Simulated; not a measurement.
Starting structure for the (10-10) surface of MoP in its 1x1 cell (cut with top plane P, bottom plane Mo), outermost plane spacing 0.94 Å in the ideal cut.

```yaml
crystal:
  lattice:
    - [3.19287, 0.00000, 0.00000]
    - [0.00000, 3.24227, 0.00000]
    - [0.00000, 0.00000, 28.50000]
  atoms:
    - { symbol: Mo, position: [0.00000, 0.50000, 0.28653] }
    - { symbol: P, position: [0.50000, 0.00000, 0.31938] }
    - { symbol: Mo, position: [0.00000, 0.00000, 0.38506] }
    - { symbol: P, position: [0.50000, 0.50000, 0.41790] }
    - { symbol: Mo, position: [0.00000, 0.50000, 0.48358] }
    - { symbol: P, position: [0.50000, 0.00000, 0.51642] }
    - { symbol: Mo, position: [0.00000, 0.00000, 0.58210] }
    - { symbol: P, position: [0.50000, 0.50000, 0.61494] }
    - { symbol: Mo, position: [0.00000, 0.50000, 0.68062] }
    - { symbol: P, position: [0.50000, 0.00000, 0.71347] }
```

All values below come from PBE (plane waves to 420 eV, PAW).

Model: 10-atom slab, Mo5P5, 12.2 Å thick at the start, 12x12x1 mesh, Fermi-Dirac 0.1 eV, dipole correction, all atoms relaxed; held to the start's symmetry, so lower structures may exist; no spin, no spin-orbit, no U.

Problem. Which atoms move most when this structure relaxes, how far, and what energy is gained?

Solution. the energy falls by 0.32 eV. Moves over a fifth of the largest (Å, atoms counted from 1):

```json
[
 {"atom": "Mo1", "Δx": "0.00", "Δy": "0.00", "Δz": "0.20"},
 {"atom": "P2", "Δx": "0.00", "Δy": "0.00", "Δz": "-0.08"},
 {"atom": "Mo9", "Δx": "0.00", "Δy": "0.00", "Δz": "-0.06"},
 {"atom": "Mo3", "Δx": "0.00", "Δy": "0.00", "Δz": "-0.05"},
 {"atom": "P10", "Δx": "0.00", "Δy": "0.00", "Δz": "0.05"}
]
```

Path of the relaxation:

```csv
step,E − E_final (eV),largest force component (eV/Å)
1,0.319,1.873
2,0.008,0.386
3,0.001,0.117
4,0.000,0.015
5,0.000,0.015
```
